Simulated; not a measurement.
AlCo, response to strain

The reference is AlCo in the CsCl type structure (space group Pm-3m, No. 221; a = 2.824 Å; weakly magnetic (sensitive to the mesh); relaxed with 0.1 eV smearing). Axes: x, y, z lie along the cube axes.

Strains are applied to the cell and any free atomic positions relax; under biaxial strain the out-of-plane vector relaxes too; under stress the whole cell relaxes.

All numbers come from r2SCAN (PAW, scalar-relativistic without spin-orbit coupling), earlier PAW set.

Notes on the quantities. energy relative to the base: free energy F; pressure: mean of the normal stresses, compression positive.

| change | largest site moment | volume per atom | energy relative to the base | pressure |
|---|---|---|---|---|
| base | 0.17 μB | 11.26 Å³ | 0 meV/atom | 0.0 GPa |
| biaxial strain −1.31 %, plane normal [001], relaxed out of plane | 0.19 μB | 11.13 Å³ | +3.6 meV/atom | 2.6 GPa |
| biaxial strain +1.85 %, plane normal [111], relaxed out of plane | 0.21 μB | 11.60 Å³ | +11 meV/atom | -5.2 GPa |
| isotropic strain −2.52 % | 0.00 μB | 10.43 Å³ | +42 meV/atom | 17.5 GPa |
| isotropic strain −0.98 % | 0.12 μB | 10.93 Å³ | ? | ? |
| isotropic strain +1.28 % | 0.22 μB | 11.70 Å³ | +9.6 meV/atom | -6.8 GPa |
| isotropic strain +1.41 % | 0.23 μB | 11.74 Å³ | +12 meV/atom | -7.4 GPa |
| uniaxial strain ε_yy = −0.38 % | 0.17 μB | 11.22 Å³ | +0.2 meV/atom | 0.7 GPa |
| uniaxial stress, 0.5 GPa tension along z | 0.17 μB | 11.27 Å³ | 0.0 meV/atom | – |
| uniaxial stress, 2 GPa tension along x | 0.19 μB | 11.30 Å³ | +0.8 meV/atom | – |

Some entries are withheld; estimate them.


- isotropic strain −0.98 %, energy relative to the base: +6.0 meV/atom
- isotropic strain −0.98 %, pressure: 6.1 GPa

The magnetic state is the one reached from the starting moments; the real material's order can differ, and small cells can't hold many antiferromagnetic ones. Beyond what the load breaks, stability against distortions was not tested. The moment vanishes at isotropic strain −2.52 %; every other cell keeps a small one, well below the 0.9 μB set on Co at the start.
